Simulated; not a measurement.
Start from ZnS in the wurtzite structure (space group P6_3mc, No. 186; a = 3.845 Å, c = 6.306 Å). Axes: x lies along a and z along c of the hexagonal cell.

The values are results of DFT with PBE, PAW potentials and a 420 eV plane-wave cutoff, spin-orbit coupling left out, earlier PAW set, not measurements.

Base values:

Band gap: 2.07 eV

Now apply this change: uniaxial stress, 5 GPa tension along x; all other stress components relax to zero.

What does the calculation give for the energy relative to the base after the change?

The energy goes up by 21 meV/atom.

How does this affect the band gap?

The band gap shrinks by 0.22 eV, from 2.07 eV to 1.85 eV.

Load acts through the strain it causes; cell and atoms are relaxed under it. Beyond what the load breaks, stability against distortions was not tested.
